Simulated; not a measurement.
GeSe: Ge vacancy

Base system: a 16-atom supercell of GeSe in the GeS type structure (space group Pnma, No. 62; a = 10.5197 Å, b = 3.8237 Å, c = 4.1429 Å; layered, stacked along the Cartesian x axis) at its relaxed geometry.

The change: a neutral Ge vacancy, atoms relaxed at fixed cell, starting from a slightly rattled geometry.

Computed with PBEsol-D3(BJ), no spin-orbit coupling. Settings: 3×4×4 k-points, 0.01 eV Fermi–Dirac smearing.

The mean distance from the defect site to its nearest host atoms falls by 0.33 Å to 2.24 Å.

In so small a cell the defect repeats every few ångströms: this is an ordered compound, not a dilute defect. The starting moments died away wholly for the Ge vacancy. The defect cell is spin-polarised and ends with 0.0 μB. The program warned that a D3 coordination switch lies within reach, so dispersion energies are less smooth here.
